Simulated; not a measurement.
Base system: GaCo in the CsCl type structure (space group Pm-3m, No. 221; a = 2.8407 Å; not spin-polarised; relaxed with 0.1 eV smearing). Axes: x, y, z lie along the cube axes.

Level of theory: PBEsol, without spin-orbit coupling.

Strains are applied to the cell and any free atomic positions relax; under biaxial strain the out-of-plane vector relaxes too.

One change was made to it. Results:

The energy goes up by 9.9 meV/atom; the pressure (mean of the normal stresses, compression positive) goes from zero to 0.5 GPa; the shortest interatomic distance falls by 0.039 Å to 2.421 Å.

Question: Which change produced these results?
A) biaxial strain −2.42 %, plane normal [110], relaxed out of plane
B) tensor shear ε_xz = −2.38 %
C) isotropic strain −0.33 %
D) biaxial strain −0.70 %, plane normal [001], relaxed out of plane
E) isotropic strain −1.54 %

Answer: B, tensor shear ε_xz = −2.38 %. For comparison, the energy relative to the base in the other runs: biaxial strain −0.70 %, plane normal [001], relaxed out of plane gives +0.5 meV/atom; isotropic strain −0.33 % gives +0.7 meV/atom; isotropic strain −1.54 % gives +16 meV/atom; biaxial strain −2.42 %, plane normal [110], relaxed out of plane gives +17 meV/atom.

No phonon test of stability was made. Seeded moments were not kept for the base. All final runs are without spin polarisation.
